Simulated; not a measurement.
For CuCl in the zinc blende structure at 275 K, quasi-harmonic approximation with DFT at the PBEsol level gives a volume expansion coefficient α_V = 39.01 × 10⁻⁶ K⁻¹, an isothermal bulk modulus B_T = 47.3 GPa, a molar volume V_m = 22.534 cm³/mol and C_V = 46.96 J/(mol K). Dynamical quadrupoles are not included, which affects long acoustic waves in this non-centrosymmetric crystal.

Problem. Work out the Grüneisen parameter, C_P and the adiabatic bulk modulus.

Solution. γ = α_V B_T V_m / C_V = 0.89. C_P − C_V = α_V² B_T V_m T = 0.45 J/(mol K), so C_P = 47.40 J/(mol K). B_S = B_T C_P/C_V = B_T (1 + α_V γ T) = 47.7 GPa.
